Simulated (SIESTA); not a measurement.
**Input and output of a self-consistent single point for LiMg (C2/m, 6 atoms in the cell) (SIESTA)**

Method of the run: GGA PBEsol, numerical atomic orbitals TZP, PseudoDojo PBEsol standard norm-conserving potentials (rewritten from UPF to PSML) in SIESTA.

Input:

```
# files in the folder: Li.psml Mg.psml (PseudoDojo PBEsol standard)
SystemName  LiMg
SystemLabel limg

NumberOfAtoms                6
NumberOfSpecies              2
%block ChemicalSpeciesLabel
  1 3 Li
  2 12 Mg
%endblock ChemicalSpeciesLabel
LatticeConstant              5.656823 Ang
%block LatticeVectors
     0.955437354   -0.295193963    0.000000000
     0.955437354    0.295193963    0.000000000
    -0.410082302    0.000000000    1.196818603
%endblock LatticeVectors
AtomicCoordinatesFormat      Ang
%block AtomicCoordinatesAndAtomicSpecies
     8.756718474   -0.000000000    1.021621822  1
    -0.267001474    0.000000000    5.748569178  1
     5.404740000    0.000000000    0.000000000  1
     7.330830875    0.000000000    4.649902583  2
     1.158886125   -0.000000000    2.120288417  2
     4.244858500    0.000000000    3.385095500  2
%endblock AtomicCoordinatesAndAtomicSpecies

XC.functional                GGA
XC.authors                   PBEsol
PAO.BasisSize                TZP
PAO.EnergyShift              0.01 Ry
PAO.Polarization.NonPerturbative true
MeshCutoff                   350 Ry
%block kgrid.MonkhorstPack
    8   0   0  0.0
    0   8   0  0.0
    0   0   4  0.0
%endblock kgrid.MonkhorstPack
OccupationFunction           FD
ElectronicTemperature        1160.45 K

MaxSCFIterations             150
SCF.Mixer.Method             Pulay
SCF.Mixer.Weight             0.1
SCF.Mixer.History            6
SCF.DM.Tolerance             1.0E-05
Diag.ParallelOverK           true
WriteForces                  true
```

Log, with long lists cut:

```
reinit: Reading from file input.fdf

reinit: System Name: LiMg
reinit: System Label: limg

coor:   Atomic-coordinates input format  =     Cartesian coordinates
coor:                                          (in Angstroms)

siesta: Atomic coordinates (Bohr) and species
siesta:     16.54780  -0.00000   1.93059  1        1
siesta:     -0.50456   0.00000  10.86322  1        2
siesta:     10.21348   0.00000   0.00000  1        3
siesta:     13.85326   0.00000   8.78704  2        4
siesta:      2.18998  -0.00000   4.00676  2        5
siesta:      8.02162   0.00000   6.39690  2        6

siesta: System type = bulk

initatomlists: Number of atoms, orbitals, and projectors:      6    51    48

siesta: ******************** Simulation parameters ****************************
redata: Spin configuration                          = none
redata: Time-Reversal Symmetry                      = T
redata: Number of Atomic Species                    =        2
redata: Mesh Cutoff                                 =   350.0000 Ry
redata: Net charge of the system                    =     0.0000 |e|
redata: Min. number of SCF Iter                     =        0
redata: Max. number of SCF Iter                     =      150
redata: SCF convergence failure will abort job
redata: SCF mix quantity                            = Hamiltonian
redata: Mix DM or H after convergence               =   F
redata: Recompute H after scf cycle                 =   F
redata: Mix DM in first SCF step                    =   T
redata: No kicks to SCF
redata: DM Mixing Weight for Kicks                  =     0.5000
redata: Require Harris convergence for SCF          =   F
redata: Harris energy tolerance for SCF             =     0.000100 eV
redata: Require DM convergence for SCF              =   T
redata: DM tolerance for SCF                        =     0.000010
redata: Require EDM convergence for SCF             =   F
redata: EDM tolerance for SCF                       =     0.001000 eV
redata: Require H convergence for SCF               =   T
redata: Hamiltonian tolerance for SCF               =     0.001000 eV
redata: Require (free) Energy convergence for SCF   =   F
redata: (free) Energy tolerance for SCF             =     0.000100 eV
redata: Using DFT-D3 dispersion                     =   F
redata: Using Saved Data (generic)                  =   F
redata: Method of Calculation                       = Diagonalization
redata: Electronic Temperature                      =  1160.4500 K
redata: Number of TDED substeps                     =        3
redata: Dynamics option                             = Single-point calculation
redata: Save all siesta data in one NC              =   F
redata: ***********************************************************************

%block SCF.Mixers
  Pulay
%endblock SCF.Mixers

%block SCF.Mixer.Pulay
  # Mixing method
  method pulay
  variant stable

  # Mixing options
  weight 0.1000
  weight.linear 0.1000
  history 6
%endblock SCF.Mixer.Pulay

DM_history_depth set to one: no extrapolation allowed by default for geometry relaxation
Size of DM history Fstack: 1
Total number of electrons:    39.000000
Total ionic charge:    39.000000

* ProcessorY, Blocksize:    1  52

* Orbital distribution balance (max,min):    51    51

k-point displ. along   1 input, could be:     0.00    0.50
k-point displ. along   2 input, could be:     0.00    0.50
k-point displ. along   3 input, could be:     0.00    0.50
 Kpoints in:          160 . Kpoints trimmed:          150

siesta: k-grid: Number of k-points = 150
siesta: k-points from Monkhorst-Pack grid
siesta: k-cutoff (effective) =    13.359 Ang
siesta: k-point supercell and displacements
siesta: k-grid:     8     0     0      0.000
siesta: k-grid:     0     8     0      0.000
siesta: k-grid:     0     0     4      0.000

diag: Algorithm                                     = D&C
diag: Parallel over k                               =   F
diag: Use parallel 2D distribution                  =   F
diag: Parallel block-size                           = 52
diag: Parallel distribution                         =     1 x     1
diag: Used triangular part                          = Lower
diag: Absolute tolerance                            =  0.100E-15
diag: Orthogonalization factor                      =  0.100E-05
diag: Memory factor                                 =  1.0000

superc: Internal auxiliary supercell:     9 x     9 x     5  =     405
superc: Number of atoms, orbitals, and projectors:   2430  20655  19440

                        Single-point calculation

superc: Internal auxiliary supercell:     9 x     9 x     5  =     405
superc: Number of atoms, orbitals, and projectors:   2430  20655  19440

outcell: Unit cell vectors (Ang):
        5.404740   -1.669860    0.000000
        5.404740    1.669860    0.000000
       -2.319763    0.000000    6.770191

outcell: Cell vector modules (Ang)   :    5.656823    5.656823    7.156590
outcell: Cell angles (23,13,12) (deg):    108.0411    108.0411     34.3383
outcell: Cell volume (Ang**3)        :    122.2041
new_DM -- step:     1
Initializing Density Matrix...

Attempting to read DM from file... Failed...
DM filled with atomic data:

InitMesh: MESH = 60 x 60 x 120 = 432000
InitMesh: Mesh cutoff (required, used) =   350.000   380.597 Ry

stepf: Fermi-Dirac step function

        iscf     Eharris(eV)        E_KS(eV)     FreeEng(eV)     dDmax    Ef(eV) dHmax(eV)
   scf:    1    -5391.638521    -5417.553207    -5417.627754  1.609296 -4.816740  9.092384
   scf:    2    -5423.241129    -5420.718018    -5420.803225  0.093732 -4.803755  6.207791
   scf:    3    -5422.738872    -5422.369306    -5422.449911  0.159810 -4.776515  2.567125
   scf:    4    -5422.478703    -5422.439592    -5422.518274  0.068174 -4.807400  0.615949
   scf:    5    -5422.447788    -5422.445354    -5422.524740  0.015977 -4.814029  0.498437
   scf:    6    -5422.452469    -5422.450481    -5422.530669  0.016072 -4.819873  0.031493
   [... 2 lines left out ...]
   scf:    9    -5422.450517    -5422.450534    -5422.530774  0.000257 -4.822480  0.001754
   scf:   10    -5422.450525    -5422.450530    -5422.530774  0.000053 -4.822541  0.000549
   scf:   11    -5422.450531    -5422.450530    -5422.530774  0.000010 -4.822582  0.000570
   scf:   12    -5422.450535    -5422.450533    -5422.530774  0.000047 -4.822686  0.000294
   scf:   13    -5422.450532    -5422.450532    -5422.530774  0.000008 -4.822717  0.000019

SCF Convergence by DM+H criterion
max |DM_out - DM_in|         :     0.0000081996
max |H_out - H_in|      (eV) :     0.0000187342
SCF cycle converged after 13 iterations

Using DM_out to compute the final energy and forces

siesta: E_KS(eV) =            -5422.4505

siesta: E_KS - E_eggbox =     -5422.4505

siesta: Atomic forces (eV/Ang):
     1    0.021083   -0.000000    0.020323
     2   -0.021083    0.000000   -0.020323
     3    0.000000   -0.000000    0.000000
     4   -0.036289   -0.000000   -0.039800
     5    0.036289    0.000000    0.039800
     6   -0.000000    0.000000    0.000000
   Tot    0.000000   -0.000000    0.000000
   Max    0.039800
   Res    0.020435    sqrt( Sum f_i^2 / 3N )
   Max    0.039800    constrained

Stress tensor Voigt[x,y,z,yz,xz,xy] (kbar):       -2.04       -7.05        2.91       -0.00        1.05        0.00
(Free)E + p*V (eV/cell)    -5422.3736
Target enthalpy (eV/cell)    -5422.5308

siesta: Program's energy decomposition (eV):
siesta: Ebs     =     -1715.257833
siesta: Eions   =      6456.312771
siesta: Ena     =       431.348763
siesta: Ekin    =      3177.103094
siesta: Enl     =     -1840.713127
siesta: Eso     =         0.000000
siesta: Edftu   =         0.000000
siesta: DEna    =        30.919587
siesta: DUscf   =         1.453485
siesta: DUext   =         0.000000
siesta: Ex      =      -718.969602
siesta: Ec      =       -47.279960
siesta: Exc     =      -766.249562
siesta: Eharris =     -5422.450532
siesta: Etot    =     -5422.450532
siesta: FreeEng =     -5422.530774

siesta: Stress tensor (static) (eV/Ang**3):
siesta:    -0.001274    0.000000    0.000652
siesta:     0.000000   -0.004401   -0.000000
siesta:     0.000652   -0.000000    0.001818

siesta: Cell volume =        122.204102 Ang**3

siesta: Pressure (static):
siesta:                Solid            Molecule  Units
siesta:           0.00001400          0.00002085  Ry/Bohr**3
siesta:           0.00128583          0.00191448  eV/Ang**3
siesta:           2.06012491          3.06733247  kBar
```

The run converged in 13 iterations.

The starting cell comes from a database of computed structures (which also holds hypothetical and non-ambient phases and stackings), without a prior relaxation at this level. Values carry the incompleteness of an atom-centred basis.

Cost on one core of a shared machine: roughly 90 s.
